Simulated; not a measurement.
Electronic density of states of amorphous In22WO36, density 6.57 g/cm³, on a 2×2×2 Γ-centred mesh with a Gaussian width of 0.1 eV; energies count from the Fermi level, whose place inside the gap is arbitrary. Cell and mesh are small, so fine structure isn't converged. The small peak at 0.3 to 0.4 eV is the bottom of the dispersive conduction band, sampled at Γ alone, and no separate defect level; the empty stretch above it comes from the coarse mesh. The numbers are results of PBE, scalar-relativistic without spin-orbit coupling (plane waves to 420 eV, PAW), not measurements. Sampling: a 2×2×2 Γ-centred mesh; Fermi-Dirac width 0.02 eV; no spin polarisation. At PBE the levels at the filled edge of the gap are localised (band-tail or defect states).

A CHGNet melt-quench gave the starting glass, which DFT then relaxed. O atoms were pushed apart under 1.9 Å during the dynamics, to hinder bonds among them. The hot cell started wider than the set density and was brought back towards it in steps. It is the lowest in DFT energy of 8 quenches. It is a model cell: composition and starting density were chosen by hand, and all elements were melted together. No dispersion term was used. Its density started from a set value of 6.57 and ended at 6.57 g/cm³. The quench (nominally 84 K/ps over its main leg) was far faster than any real one, so the model tends to hold more defects than a real film. Values belong to this one cell and scatter from quench to quench. The volume was held where the preparation left it and the shape relaxed, at a PBE pressure of -0.4 GPa (tension).

(E - EF (eV), states/(eV atom)): (-12.00, 0.70); (-11.90, 0.64); (-11.80, 0.48); (-11.70, 0.31); (-11.60, 0.19); (-11.50, 0.05); (-11.40, 0.00); (-11.30, 0.00); (-11.20, 0.00); (-11.10, 0.00); (-11.00, 0.00); (-10.90, 0.00); (-10.80, 0.00); (-10.70, 0.00); (-10.60, 0.00); (-10.50, 0.00); (-10.40, 0.00); (-10.30, 0.00); (-10.20, 0.00); (-10.10, 0.00); (-10.00, 0.00); (-9.90, 0.00); (-9.80, 0.00); (-9.70, 0.00); (-9.60, 0.00); (-9.50, 0.00); (-9.40, 0.00); (-9.30, 0.00); (-9.20, 0.00); (-9.10, 0.00); (-9.00, 0.00); (-8.90, 0.00); (-8.80, 0.00); (-8.70, 0.00); (-8.60, 0.00); (-8.50, 0.00); (-8.40, 0.00); (-8.30, 0.00); (-8.20, 0.00); (-8.10, 0.00); (-8.00, 0.00); (-7.90, 0.00); (-7.80, 0.00); (-7.70, 0.00); (-7.60, 0.00); (-7.50, 0.00); (-7.40, 0.00); (-7.30, 0.00); (-7.20, 0.00); (-7.10, 0.00); (-7.00, 0.00); (-6.90, 0.00); (-6.80, 0.00); (-6.70, 0.00); (-6.60, 0.00); (-6.50, 0.00); (-6.40, 0.00); (-6.30, 0.00); (-6.20, 0.03); (-6.10, 0.14); (-6.00, 0.25); (-5.90, 0.35); (-5.80, 0.43); (-5.70, 0.43); (-5.60, 0.39); (-5.50, 0.39); (-5.40, 0.46); (-5.30, 0.47); (-5.20, 0.46); (-5.10, 0.46); (-5.00, 0.49); (-4.90, 0.44); (-4.80, 0.39); (-4.70, 0.41); (-4.60, 0.41); (-4.50, 0.38); (-4.40, 0.37); (-4.30, 0.39); (-4.20, 0.43); (-4.10, 0.39); (-4.00, 0.40); (-3.90, 0.45); (-3.80, 0.52); (-3.70, 0.58); (-3.60, 0.62); (-3.50, 0.64); (-3.40, 0.61); (-3.30, 0.62); (-3.20, 0.61); (-3.10, 0.55); (-3.00, 0.60); (-2.90, 0.72); (-2.80, 0.76); (-2.70, 0.69); (-2.60, 0.65); (-2.50, 0.70); (-2.40, 0.75); (-2.30, 0.75); (-2.20, 0.73); (-2.10, 0.75); (-2.00, 0.86); (-1.90, 0.86); (-1.80, 0.82); (-1.70, 0.83); (-1.60, 0.92); (-1.50, 0.95); (-1.40, 0.95); (-1.30, 1.00); (-1.20, 1.05); (-1.10, 1.11); (-1.00, 1.11); (-0.90, 1.09); (-0.80, 1.01); (-0.70, 0.97); (-0.60, 0.91); (-0.50, 0.68); (-0.40, 0.34); (-0.30, 0.10); (-0.20, 0.01); (-0.10, 0.00); (0.00, 0.00); (0.10, 0.00); (0.20, 0.00); (0.30, 0.02); (0.40, 0.02); (0.50, 0.00); (0.60, 0.00); (0.70, 0.00); (0.80, 0.00); (0.90, 0.00); (1.00, 0.00); (1.10, 0.00); (1.20, 0.00); (1.30, 0.00); (1.40, 0.02); (1.50, 0.05); (1.60, 0.06); (1.70, 0.06); (1.80, 0.05); (1.90, 0.04); (2.00, 0.04); (2.10, 0.04); (2.20, 0.07); (2.30, 0.13); (2.40, 0.14); (2.50, 0.14); (2.60, 0.15); (2.70, 0.18); (2.80, 0.19); (2.90, 0.16); (3.00, 0.16); (3.10, 0.18); (3.20, 0.16); (3.30, 0.08); (3.40, 0.09); (3.50, 0.14); (3.60, 0.18); (3.70, 0.25); (3.80, 0.27); (3.90, 0.27); (4.00, 0.28); (4.10, 0.33); (4.20, 0.31); (4.30, 0.26); (4.40, 0.23); (4.50, 0.27); (4.60, 0.35); (4.70, 0.35); (4.80, 0.36); (4.90, 0.43); (5.00, 0.39); (5.10, 0.37); (5.20, 0.32); (5.30, 0.27); (5.40, 0.29); (5.50, 0.24); (5.60, 0.13); (5.70, 0.14); (5.80, 0.15); (5.90, 0.15); (6.00, 0.22); (6.10, 0.22); (6.20, 0.22); (6.30, 0.28); (6.40, 0.33); (6.50, 0.33); (6.60, 0.32); (6.70, 0.32); (6.80, 0.35); (6.90, 0.34); (7.00, 0.34); (7.10, 0.28); (7.20, 0.32); (7.30, 0.33); (7.40, 0.27)

The level gap on this mesh is 0.68 eV; the broadening fills part of it in the curve.
